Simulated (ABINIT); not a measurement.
Checking a run of ABINIT on TcSe2 (P1, 3 atoms in the cell). The aim is a self-consistent single point with DFT, LDA (PW92), plane waves, norm-conserving pseudopotentials (PseudoDojo nc-sr-04 LDA standard).

Cell that was meant: a = 4.2309 Å, b = 4.2309 Å, c = 4.2309 Å, α = 60.00°, β = 60.00°, γ = 60.00°.

Part of the input:

```
tsmear 0.1 eV
nband 31
kptopt 1
ngkpt 1 1 1
nshiftk 1
shiftk 0 0 0
nstep 100
```

The program printed (abridged):

```
 Symmetries : space group P1 (#  1); Bravais aP (primitive triclinic)

 -outvars: echo values of preprocessed input variables --------
   [... lines left out ...]

 getcut: wavevector=  0.0000  0.0000  0.0000  ngfft=  48  48  48
         ecut(hartree)=     44.000   => boxcut(ratio)=   2.01057

12 -1012 2 -1 1456                            pspcod,pspxc,lmax,lloc,mmax
     nproj     2     2     2

12 -1012 2 -1 1198                            pspcod,pspxc,lmax,lloc,mmax
     nproj     2     2     2

   3.40677881E+03                                ecore*ucvol(ha*bohr**3)

_setup2: Arith. and geom. avg. npw (full set) are    5029.000    5029.000
--- !BeginCycle
solver: {iscf: 7, nstep: 100, nline: 4, wfoptalg: 0, }
tolerances: {tolvrs: 1.00E-12, }
...

     iter   Etot(hartree)      deltaE(h)  residm     vres2
 ETOT  1  -326.77481040353    -3.268E+02 4.805E-01 1.107E+02
 ETOT  2  -326.98675060719    -2.119E-01 1.027E-03 3.251E+02
 ETOT  3  -327.02754876038    -4.080E-02 2.660E-04 1.264E+01
 ETOT  4  -327.02690011777     6.486E-04 2.856E-05 1.313E+01
 ETOT  5  -327.03036747257    -3.467E-03 1.041E-05 8.872E-01
   [... 13 lines left out ...]
 ETOT 19  -327.03072182944    -5.855E-12 1.574E-16 2.688E-11
 ETOT 20  -327.03072182943     4.604E-12 9.496E-17 2.501E-12
 ETOT 21  -327.03072182943     1.080E-12 9.063E-18 1.439E-12
 ETOT 22  -327.03072182943    -2.842E-12 1.285E-18 7.393E-14
 At SCF step   22       vres2   =  7.39E-14 < tolvrs=  1.00E-12 =>converged.

 Cartesian components of stress tensor (hartree/bohr^3)
  sigma(1 1)= -2.26056221E-04  sigma(3 2)=  5.00555256E-06
  sigma(2 2)= -8.16455182E-04  sigma(3 1)=  1.07936733E-05
  sigma(3 3)= -8.53079537E-04  sigma(2 1)=  1.30328025E-06

 ----iterations are completed or convergence reached----

 reduced coordinates (array xred) for    3 atoms
       0.993738000000      0.998687000000      0.020598000000
       0.238288000000      0.251280000000      0.254532000000
       0.767973000000      0.750032000000      0.724870000000
 cartesian forces (eV/Angstrom) at end:
    1     -1.38554946595666    -1.69028809476227     0.88271012266185
   [... lines left out ...]
 Fermi (or HOMO) energy (hartree) =   0.37180   Average Vxc (hartree)=  -0.45207
total_energy        : -3.27030721829434E+02
   [... lines left out ...]
total_energy_eV     : -8.89895850571360E+03
band_energy         : -3.51731888607608E+01
...

-Cartesian components of stress tensor (GPa)         [Pressure=  1.8590E+01 GPa]
- sigma(1 1)= -6.65080253E+00  sigma(3 2)=  1.47268416E-01
- sigma(2 2)= -2.40209367E+01  sigma(3 1)=  3.17560778E-01
- sigma(3 3)= -2.50984623E+01  sigma(2 1)=  3.83438222E-02

 Calculation completed.
```

Q: Is anything amiss in this input, and did it matter?

A: The run is not sound. The fault is a single k-point for a small metallic cell. One k-point cannot sample the Fermi surface of a small cell. To fix it, use a converged k-point mesh. The run converged in 22 iterations without an error; against the sound input the free energy rises by 2.45 eV/atom, the pressure goes from -0.28 to 18.59 GPa and the largest force goes from 1.299 to 2.357 eV/Å.

An input that runs soundly differs in these lines (not the only fix; some lines may just follow from the change or write a value another way):
```diff
-ngkpt 1 1 1
+ngkpt 4 4 4
```

With that input, the run converged in 13 iterations: free energy E − TS -8906.32 eV; Fermi level (on the code's own zero) 9.48 eV; pressure -0.28 GPa; largest force (vector length) 1.299 eV/Å (DFT, LDA (PW92), plane waves, norm-conserving pseudopotentials (PseudoDojo nc-sr-04 LDA standard)).

On the sound input: the starting cell was generated: these elements placed on a structure prototype, without a prior relaxation; it need not be a known phase or ordering of this composition. Its atoms were displaced at random from the sites of space group no. 225. Spin polarisation is off; with an odd number of electrons in the cell that forces a metal, and a magnetic state may lie lower. Forces in this geometry exceed 1 eV/Å. Without a gap this mesh is coarse (it stands for a supercell whose shortest vector is 17 Å).
